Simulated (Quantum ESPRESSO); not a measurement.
**A self-consistent single point of HfW2 (Fmmm, 3 atoms in the cell) with Quantum ESPRESSO**

Level of theory: LDA (PZ), GBRV 1.5 ultrasoft (LDA) pseudopotentials (plane waves; Quantum ESPRESSO).

The input file:

```fortran
&CONTROL
    calculation = 'scf'
    prefix = 'run'
    outdir = './tmp/'
    pseudo_dir = './'
    tprnfor = .true.
    tstress = .true.
/
&SYSTEM
    ibrav = 0
    nat = 3
    ntyp = 2
    ecutwfc = 40
    ecutrho = 320
    occupations = 'smearing'
    smearing = 'cold'
    degauss = 0.0073499
/
&ELECTRONS
    conv_thr = 1e-10
/
ATOMIC_SPECIES
Hf   178.4900  hf_lda_v1.uspp.F.UPF
W    183.8400  w_lda_v1.2.uspp.F.UPF
ATOMIC_POSITIONS {crystal}
Hf    0.0000000000    0.0000000000    0.0000000000
W     0.3267200000    0.3267200000    0.6732800000
W     0.6732800000    0.6732800000    0.3267200000
K_POINTS {automatic}
10 10 10  0 0 0
CELL_PARAMETERS {bohr}
   0.0000000000     4.5620199628    13.2639234181
   3.1102454265     0.0000000000    13.2639234181
   3.1102454265     4.5620199628     0.0000000000
```

Output (repeated stretches shortened):

```
     Message from routine setup:
     using ibrav=0 with symmetry is DISCOURAGED, use correct ibrav instead
     G-vector sticks info
     --------------------
     sticks:   dense  smooth     PW     G-vecs:    dense   smooth      PW
     Sum        1893     953    333                36359    12859    2699

     bravais-lattice index     =            0
     lattice parameter (alat)  =      14.0265  a.u.
     unit-cell volume          =     376.4037 (a.u.)^3
     number of atoms/cell      =            3
     number of atomic types    =            2
     number of electrons       =        40.00
     number of Kohn-Sham states=           24
     kinetic-energy cutoff     =      40.0000  Ry
     charge density cutoff     =     320.0000  Ry
     scf convergence threshold =      1.0E-10
     mixing beta               =       0.7000
     number of iterations used =            8  plain     mixing
     Exchange-correlation= SLA  PZ   NOGX NOGC
                           (   1   1   0   0   0   0   0)

     crystal axes: (cart. coord. in units of alat)
               a(1) = (   0.000000   0.325242   0.945631 )
               a(2) = (   0.221740   0.000000   0.945631 )
               a(3) = (   0.221740   0.325242   0.000000 )

     reciprocal axes: (cart. coord. in units 2 pi/alat)
               b(1) = ( -2.254892  1.537316  0.528748 )
               b(2) = (  2.254892 -1.537316  0.528748 )
               b(3) = (  2.254892  1.537316 -0.528748 )

     ./hf_lda_v1.uspp.F.UPF
     Pseudo is Ultrasoft + core correction, Zval = 12.0
     Using radial grid of  921 points,  8 beta functions with:
     Q(r) pseudized with  6 coefficients,  rinner =    1.200   1.200   1.200
                                                       1.200   1.200   1.200
                                                       1.200

     ./w_lda_v1.2.uspp.F.UPF
     Pseudo is Ultrasoft + core correction, Zval = 14.0
     Using radial grid of  923 points,  8 beta functions with:
     Q(r) pseudized with  6 coefficients,  rinner =    1.350   1.350   1.350
                                                       1.350   1.350   1.350
                                                       1.350

     atomic species   valence    mass     pseudopotential
     Hf               12.00   178.49000     Hf( 1.00)
     W                14.00   183.84000     W ( 1.00)

      8 Sym. Ops., with inversion, found

   Cartesian axes

     site n.     atom                  positions (alat units)
         1        Hf     tau(   1) = (   0.0000000   0.0000000   0.0000000  )
         2        W      tau(   2) = (   0.2217401   0.3252421   0.6179130  )
         3        W      tau(   3) = (   0.2217401   0.3252421   1.2733486  )

     number of k points=   171  Marzari-Vanderbilt smearing, width (Ry)=  0.0073

     Number of k-points >= 100: set verbosity='high' to print them.

     Dense  grid:    36359 G-vectors     FFT dimensions: (  80,  80,  32)

     Smooth grid:    12859 G-vectors     FFT dimensions: (  60,  60,  24)

     Initial potential from superposition of free atoms

     starting charge      37.7994, renormalised to      40.0000

     negative rho (up, down):  2.440E-01 0.000E+00

     Self-consistent Calculation

     iteration #  1     ecut=    40.00 Ry     beta= 0.70
     Davidson diagonalization with overlap
     ethr =  1.00E-02,  avg # of iterations =  2.4

     negative rho (up, down):  2.165E-01 0.000E+00

     total energy              =    -435.73320794 Ry
     estimated scf accuracy    <      53.53988754 Ry

     iteration #  2     ecut=    40.00 Ry     beta= 0.70
     Davidson diagonalization with overlap
     ethr =  1.00E-02,  avg # of iterations =  9.8

     negative rho (up, down):  2.014E-01 0.000E+00

     total energy              =    -459.39187647 Ry
     estimated scf accuracy    <     320.19157017 Ry

     iteration #  3     ecut=    40.00 Ry     beta= 0.70
     Davidson diagonalization with overlap
     ethr =  1.00E-02,  avg # of iterations =  7.6

     negative rho (up, down):  2.229E-01 0.000E+00

     total energy              =    -477.84451295 Ry
     estimated scf accuracy    <      21.49042214 Ry

   [... 21 blocks of this kind left out ...]

     iteration # 25     ecut=    40.00 Ry     beta= 0.70
     Davidson diagonalization with overlap
     ethr =  3.26E-12,  avg # of iterations =  3.6

     negative rho (up, down):  2.397E-01 0.000E+00

     total energy              =    -476.99167367 Ry
     estimated scf accuracy    <          5.9E-10 Ry

     iteration # 26     ecut=    40.00 Ry     beta= 0.70
     Davidson diagonalization with overlap
     ethr =  1.48E-12,  avg # of iterations =  2.6

     negative rho (up, down):  2.397E-01 0.000E+00

     End of self-consistent calculation

     Number of k-points >= 100: set verbosity='high' to print the bands.

     the Fermi energy is    17.7438 ev

!    total energy              =    -476.99167367 Ry
     estimated scf accuracy    <          1.2E-11 Ry
     smearing contrib. (-TS)   =       0.00016138 Ry
     internal energy E=F+TS    =    -476.99183505 Ry

     The total energy is F=E-TS. E is the sum of the following terms:
     one-electron contribution =     -66.04086952 Ry
     hartree contribution      =      51.69145039 Ry
     xc contribution           =    -157.16230762 Ry
     ewald contribution        =    -305.48010829 Ry

     convergence has been achieved in  26 iterations

     negative rho (up, down):  2.397E-01 0.000E+00

     Forces acting on atoms (cartesian axes, Ry/au):

     atom    1 type  1   force =     0.00000000   -0.00000000    0.00000000
     atom    2 type  2   force =    -0.00000000    0.00000000   -0.02076186
     atom    3 type  2   force =     0.00000000    0.00000000    0.02076186

     Total force =     0.029362     Total SCF correction =     0.000018

     negative rho (up, down):  2.397E-01 0.000E+00
          total   stress  (Ry/bohr**3)                   (kbar)     P=     -233.13
  -0.00150993   0.00000000   0.00000000         -222.12        0.00        0.00
   0.00000000  -0.00159747  -0.00000000            0.00     -235.00       -0.00
   0.00000000  -0.00000000  -0.00164702            0.00       -0.00     -242.29

   JOB DONE.
```

The run converged in 26 iterations.

The starting cell comes from a database of computed structures (which also holds hypothetical and non-ambient phases and stackings), without a prior relaxation at this level. Its lattice was rescaled by a random factor within 2.5 % of one. Spin polarisation is off. With a pressure of about -23 GPa the cell is away from its equilibrium volume at this level.

Cost on one core of a shared machine: roughly 8 min.
